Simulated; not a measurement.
Starting structure for CH3 on the 1x1 (111) surface of fcc Cu, one in a 2x2 cell, started at the site 'hollow Cu-Cu-Cu over Cu at depth 4.1 Å'.

```
CELL_PARAMETERS angstrom
      5.13360     0.00000     0.00000
     -2.56680     4.44582     0.00000
      0.00000     0.00000    25.50000
ATOMIC_POSITIONS crystal
  Cu 0.16667 0.33333 0.37817
  Cu 0.16667 0.83333 0.37817
  Cu 0.66667 0.33333 0.37817
  Cu 0.66667 0.83333 0.37817
  Cu 0.33333 0.16667 0.45940
  Cu 0.33333 0.66667 0.45940
  Cu 0.83333 0.16667 0.45940
  Cu 0.83333 0.66667 0.45940
  Cu 0.00000 0.00000 0.54060
  Cu 0.00000 0.50000 0.54060
  Cu 0.50000 0.00000 0.54060
  Cu 0.50000 0.50000 0.54060
  Cu 0.16667 0.33333 0.62183
  Cu 0.16667 0.83333 0.62183
  Cu 0.66667 0.33333 0.62183
  Cu 0.66667 0.83333 0.62183
  C  0.33333 0.16667 0.68065
  H  0.53397 0.16667 0.69516
  H  0.33333 0.36731 0.69516
  H  0.13269 0.96603 0.69516
```

Level of theory: PBE (plane waves to 420 eV, PAW).

Slab: 20 atoms, 6.2 Å thick at the start under the adsorbate (thin: gaps and levels are the slab's own); k 6x6x1, smearing 0.1 eV, dipole-corrected; 8 atoms held, the rest relaxed; start symmetry kept, larger cells not searched; spin-polarised, no spin-orbit, no U, no dispersion correction. Held atoms (counted from 1): 1, 2, 3, 4, 5, 6, 7, 8.

Task: Which atoms move most when this structure relaxes, how far, and what energy is gained?

Result: the energy falls by 0.44 eV. The run ends with a moment of 0.0 μB a cell. At the end it is bonded to 3 Cu. In PBE it is, or lies within 0.03 eV of, the lowest of the starts that converged. Moves over a fifth of the largest (Å, atoms counted from 1):

```tsv
atom	Δx	Δy	Δz
H18	-0.14	0.51	0.32
H19	-0.37	-0.38	0.32
H20	0.51	-0.13	0.32
C17	0.00	0.00	0.26
```

Path of the relaxation:

```tsv
step	E − E_final (eV)	largest force component (eV/Å)
1	0.439	0.592
2	0.174	0.696
3	0.046	0.686
4	0.035	0.588
5	0.004	0.116
6	0.000	0.034
7	0.000	0.004
```
